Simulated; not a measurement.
System: interstitial O in fcc Pt (neutral cell). These are PBE, PAW (plane waves to 420 eV) values and carry that method's errors.

32-site cell at the relaxed PBE lattice, a 3×3×3 k-point mesh shifted by half a step, smearing 0.10 eV, spin-restricted, no finite-size correction. No zero-point or tunnelling terms. Spin-orbit coupling is left out. Sites that were not tried may lie lower.

Barriers: single points on a 5×5×5 k-point mesh shifted by half a step at the bands' geometries.

Relaxed starting cell (atoms counted from 1):

```
CELL_PARAMETERS angstrom
      7.94000     0.00000     0.00000
      0.00000     7.94000     0.00000
      0.00000     0.00000     7.94000
ATOMIC_POSITIONS crystal
  Pt 0.00038 0.00123 0.00046
  Pt 0.99421 0.99508 0.50198
  Pt 0.99422 0.50275 0.99431
  Pt 0.00030 0.49931 0.49852
  Pt 0.50189 0.99509 0.99430
  Pt 0.49844 0.00117 0.49853
  Pt 0.49844 0.49932 0.00039
  Pt 0.51934 0.52023 0.51945
  Pt 0.00029 0.25150 0.25072
  Pt 0.99421 0.24806 0.75496
  Pt 0.99421 0.75574 0.24729
  Pt 0.00037 0.74958 0.74880
  Pt 0.51934 0.23061 0.22981
  Pt 0.49843 0.25151 0.74887
  Pt 0.49845 0.74965 0.25071
  Pt 0.50190 0.75573 0.75495
  Pt 0.25064 0.00118 0.25073
  Pt 0.24720 0.99508 0.75495
  Pt 0.22973 0.52023 0.22984
  Pt 0.25064 0.49932 0.74886
  Pt 0.75485 0.99509 0.24728
  Pt 0.74871 0.00125 0.74879
  Pt 0.74877 0.49932 0.25073
  Pt 0.75487 0.50276 0.75495
  Pt 0.25063 0.25151 0.00039
  Pt 0.22971 0.23059 0.51944
  Pt 0.24721 0.75574 0.99431
  Pt 0.25063 0.74965 0.49854
  Pt 0.75486 0.24806 0.99430
  Pt 0.74878 0.25152 0.49853
  Pt 0.74872 0.74958 0.00046
  Pt 0.75486 0.75574 0.50198
  O  0.37453 0.37541 0.37465
```

End state 1 differs by these moves (Å; atoms that move under 0.08 Å are left out):

```csv
atom,element,Δx,Δy,Δz
8,Pt,-0.33,0.00,0.00
13,Pt,-0.33,0.00,0.00
17,Pt,-0.07,-0.05,-0.03
19,Pt,0.15,-0.17,0.17
20,Pt,-0.07,0.03,0.05
21,Pt,-0.07,0.05,0.03
23,Pt,0.15,0.17,-0.17
24,Pt,-0.07,-0.03,-0.05
25,Pt,-0.07,-0.03,-0.05
26,Pt,0.15,0.17,-0.17
28,Pt,-0.07,0.05,0.03
29,Pt,-0.07,0.03,0.05
30,Pt,0.15,-0.17,0.17
32,Pt,-0.07,-0.05,-0.03
33,O,1.97,0.00,0.00
```

### Question
What forward and backward barriers to end state 1 does PBE, PAW give?

### Answer
forward 1.46 eV, backward 1.46 eV; at the saddle point atom 33 has neighbours 2 Pt at 1.96, 2 Pt at 2.19 Å. The saddle point's order was not checked, and it lies on a symmetry element of the cell, where a band can be held.

End state 2 differs by these moves (Å; atoms that move under 0.08 Å are left out):

```tsv
atom	element	Δx	Δy	Δz
7	Pt	-0.15	0.17	-0.17
8	Pt	-0.15	-0.17	-0.17
10	Pt	0.09	0.00	-0.09
11	Pt	0.09	0.00	0.04
13	Pt	-0.31	0.00	0.31
16	Pt	-0.04	0.00	-0.09
19	Pt	0.17	-0.17	0.15
23	Pt	0.17	0.17	0.15
26	Pt	0.12	0.14	-0.12
29	Pt	0.12	-0.14	-0.12
33	O	1.99	0.00	-1.99
```

### Question
What forward and backward barriers to end state 2 does PBE, PAW give?

### Answer
forward 1.52 eV, backward 1.52 eV; at the saddle point atom 33 has neighbours Pt at 1.94, 3 Pt at 2.18, Pt at 2.19 Å. The saddle point's order was not checked, and it lies on a symmetry element of the cell, where a band can be held.
